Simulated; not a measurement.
Band offset of AlAs/GaP (001) on GaP by the potential line-up, from a (001) superlattice of 6 double layers of AlAs and 6 of GaP (both in the zinc blende type), in-plane lattice that of GaP; the last plane of GaP is replaced by that of AlAs, so both interfaces are alike; the cell holds Al6As7Ga6P5. The bulk edges of AlAs are those of AlAs strained to the in-plane lattice of GaP, with its length along (001) relaxed. Offsets are the edge of GaP less that of AlAs.

Values marked by level come from PBE (plane waves to 420 eV, PAW); HSE06 (plane waves to 420 eV, PAW). Geometries and values that name no level are of the first. Scalar-relativistic, without spin–orbit coupling; PBE gaps are too small against experiment. Its k-point mesh 6×6×1, Fermi–Dirac width 0.01 eV. HSE06 ran on meshes of its own (5×5×4); its edges and gaps are taken over the mesh and over extra points off it, mostly where PBE has its edges.

```
quantity (eV)                                         AlAs    GaP
---------------------------------------------------  -----  -----
valence edge over the bulk's mean potential (HSE06)  1.012  2.932
conduction edge over the same (HSE06)                2.811  5.257
```

In the superlattice the mean electrostatic potential energy in GaP lies -1.967 eV against that in AlAs (PBE).

Problem. Work out the offsets.

Solution. Valence: 2.932 − (1.012) + (-1.967) = -0.05 eV. Conduction: 5.257 − (2.811) + (-1.967) = +0.48 eV.
